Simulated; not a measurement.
Take Ti in the hcp (Mg type) structure (space group P6_3/mmc, No. 194; relaxed with 0.1 eV smearing) as the base.

```
Ti
1.0
    2.93978     0.00000     0.00000
   -1.46989     2.54593     0.00000
    0.00000     0.00000     4.65400
Ti
2
Direct
  0.33333   0.66667   0.75000
  0.66667   0.33333   0.25000
```

Cartesian axes are those of the cell as printed.

Calculations: PBE/PAW, without spin-orbit coupling.

Base values:

```
Property    Value
--------  -------
Pressure  0.0 GPa
```

Perturbation: tensile biaxial strain of 4.03 % in the plane normal to [001], as in epitaxy on a mismatched substrate; the out-of-plane cell vector and the atoms relax.

Problem. What happens to the out-of-plane strain and pressure?

Solution. The out-of-plane strain comes out as -3.21 %; the pressure goes from zero to -4.5 GPa.

No symmetry-breaking start was tried, so stability is untested. The cell may lie outside the range where this phase exists. Run without spin polarisation: Ti.
